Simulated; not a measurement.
Here is the system:

```xyz
8
Lattice="3.9601 0.0000 0.0000 -1.9801 3.4296 0.0000 0.0000 0.0000 16.1285" Properties=species:S:1:pos:R:3 pbc="T T T"
In     0.0000     0.0000     9.4384
In     0.0000     0.0000     6.6901
In     0.0000     2.2864    14.7542
In     0.0000     2.2864     1.3744
Se     1.9801     1.1432    13.4646
Se     1.9801     1.1432     2.6640
Se     0.0000     2.2864    10.7263
Se     0.0000     2.2864     5.4022
```

The numbers are results of PBEsol+D3BJ, rigid bands (plane waves, PAW, scalar-relativistic), not measurements. Geometry: cell and atoms relaxed with PBEsol+d3bj.

Problem. What conductivity effective mass do dilute electrons have at 300 K?

Solution. 0.115 (x), 0.115 (y), 0.044 (z) mₑ.

Problem. And the band gap?

Solution. 0.33 eV at this level; semilocal functionals usually fall short of the measured gap.

Rigid bands, one relaxation time for all states, no polarons. Spin-orbit coupling is left out; where it splits the top of the valence band it changes the hole mass and lowers the gap by about a third of the splitting. Geometry: cell and atoms relaxed with PBEsol+D3(BJ).

Computed structure with no diffraction record at hand here (it may be known, metastable or hypothetical): InSe (P-6m2). PBEsol with a dispersion correction tends to overbind, so the cell can be several per cent short, in bad cases over ten, which usually narrows a gap: InSe (P-6m2).
